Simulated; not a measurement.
AlN: response to strain

Base system: AlN in the zinc blende structure (space group F-43m, No. 216; a = 4.3777 Å).

Strains are applied to the cell and any free atomic positions relax.

Calculations: DFT with PBEsol, PAW potentials and a 420 eV plane-wave cutoff, scalar-relativistic without spin-orbit coupling.

```csv
isotropic strain (%),pressure (GPa)
-3,21.8
-2.5,17.6
-1,6.4
0,0.0
0.5,-2.9
1,?
1.5,-8.2
2,-10.6
2.5,-12.8
```

Task: Fit P = P₀ − Bδ + Cδ² with δ = (1 + ε)³ − 1 to the rows shown and predict the withheld row.

Result: Least squares on the printed values gives P₀ = 0.0 GPa, B = 204 GPa, C = 507 GPa (largest residual 0.1 GPa); this predicts -5.7 GPa, and the run gives -5.6 GPa, in agreement.

No phonon test of stability was made. This is not the structure that AlN has at room temperature and ambient pressure.
